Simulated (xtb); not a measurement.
xtb 6.7.1, GFN2-xTB: CCC[CH]OC(C)=O, charge 0, multiplicity 2, 19 atoms. The geometry is a generated start, not checked to be a minimum at this level.

```
Quantity                   Value
-----------------  -------------
run flags                 --grad
method                  GFN2-xTB
--acc                1 (default)
--etemp (K)        300 (default)
basis functions               43
valence electrons             47
```

```xyz
19

C     -2.6656     0.6734    -0.7745
C     -2.3551    -0.5851     0.0266
C     -0.9148    -1.0495    -0.1791
C      0.0574    -0.1000     0.4024
O      1.3585    -0.2401     0.0827
C      2.2855     0.5855     0.6246
C      3.6704     0.2106     0.1766
O      2.0001     1.4940     1.3692
H     -3.6903     0.9917    -0.6042
H     -2.5351     0.4891    -1.8392
H     -1.9988     1.4823    -0.4850
H     -2.5223    -0.3948     1.0877
H     -3.0334    -1.3844    -0.2753
H     -0.7844    -2.0423     0.2767
H     -0.7088    -1.1756    -1.2476
H     -0.2042     0.6494     1.1275
H      3.6438    -0.6813    -0.4395
H      4.1050     1.0355    -0.3833
H      4.2919     0.0419     1.0537
```

Charge 0 and multiplicity 2 are set for this test and not shown to be the ground state. GFN-xTB has no spin term: --uhf 1 sets the occupations alone.

One run each on 1 thread. Values of broydamp tried: 0.02, 0.05, 0.1, 0.2, 0.4 (default), 0.6, 0.8, 1.

Q: Which value of broydamp needs the fewest SCC iterations, and what happens away from it?

A: Fewest SCC iterations, within one of each other: 0.4 (default) with 11, 0.6 with 11, 0.8 with 12, 1 with 12. The count rises to 18 at 0.02. All converge to one solution.

| broydamp | SCC iterations | end |
|---|---|---|
| 0.02 | 18 | same solution |
| 0.05 | 16 | same solution |
| 0.1 | 15 | same solution |
| 0.2 | 13 | same solution |
| 0.4 (default) | 11 | same solution |
| 0.6 | 11 | same solution |
| 0.8 | 12 | same solution |
| 1 | 12 | same solution |
